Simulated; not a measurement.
Computed paths: Si-vacancy pair in zinc-blende InP, charge state -2

Consider Si-vacancy pair (Si on one host In site, one In site vacant) in zinc-blende InP, charge state -2. All values below come from PBE, PAW (plane waves to 420 eV).

64-site cell at the relaxed PBE lattice, one k-point at (0.250, 0.250, 0.250), smearing 0.05 eV, spin-restricted, no finite-size correction. No zero-point or tunnelling terms. PBE gaps are too small, and in this host the defect's levels may merge with the bands. The charge state is imposed; whether it is stable for some Fermi level was not computed. Forms of the defect that were not tried may lie lower.

Barriers: single points on a 2×2×2 k-point mesh shifted by half a step at the bands' geometries (they differ from the bands' own by up to 0.10 eV, and are uncertain by about as much).

```json
[
 {"Route": "one In atom jumps into the vacancy from a nearby In site (Si-vacancy distance between ideal sites 4.21 Å throughout)", "Start site over the lowest site run (eV)": "0.00", "Hop (Å)": "3.87", "Forward barrier (eV)": "1.46", "Backward barrier (eV)": "1.46", "Neighbours at the start": "P at 2.53, P at 2.60, P at 2.64, P at 2.69 Å", "Neighbours at the saddle": "P at 2.44, P at 2.86, 2 P at 2.87, P at 2.90 Å", "Saddle order": "not checked, on a symmetry element", "Forward, on the band's own sampling (eV)": "1.49"},
 {"Route": "one In atom jumps into the vacancy from a nearby In site (Si-vacancy distance between ideal sites 4.21 Å throughout)", "Start site over the lowest site run (eV)": "0.00", "Hop (Å)": "3.93", "Forward barrier (eV)": "1.51", "Backward barrier (eV)": "1.51", "Neighbours at the start": "2 P at 2.60, P at 2.62, P at 2.64 Å", "Neighbours at the saddle": "P at 2.55, P at 2.74, P at 2.82, P at 3.00, P at 3.16 Å", "Saddle order": "not checked", "Forward, on the band's own sampling (eV)": "1.41"},
 {"Route": "one In atom jumps into the vacancy from a nearby In site (Si-vacancy distance between ideal sites 4.21 → 7.30 Å)", "Start site over the lowest site run (eV)": "0.00", "Hop (Å)": "4.07", "Forward barrier (eV)": "1.87", "Backward barrier (eV)": "1.60", "Neighbours at the start": "P at 2.54, 2 P at 2.61, P at 2.62 Å", "Neighbours at the saddle": "P at 2.48, P at 2.70, P at 2.87, P at 3.09 Å", "Saddle order": "not checked", "Forward, on the band's own sampling (eV)": "1.85"}
]
```

Paths come from CI-NEB runs.  A band can be held on a symmetry element, so unchecked saddle points there may be too high.
